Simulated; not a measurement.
## Monolayer 1T SnSe2 under -2 % biaxial strain

Calculation: HSE06, at the PBE geometry (plane waves to 420 eV, PAW).

Set-up: 3 atoms; mesh 6x6x1; 0.025 eV smearing; dipole correction on; single point; on the structure that PBE left under its start's symmetry; no spin, no spin-orbit, no U.

| Quantity | Value |
|---|---|
| gap of the slab on its k-mesh | 1.35 eV |
| highest filled level below the top vacuum level | 6.41 eV |
| cost | very roughly 100 core-seconds |
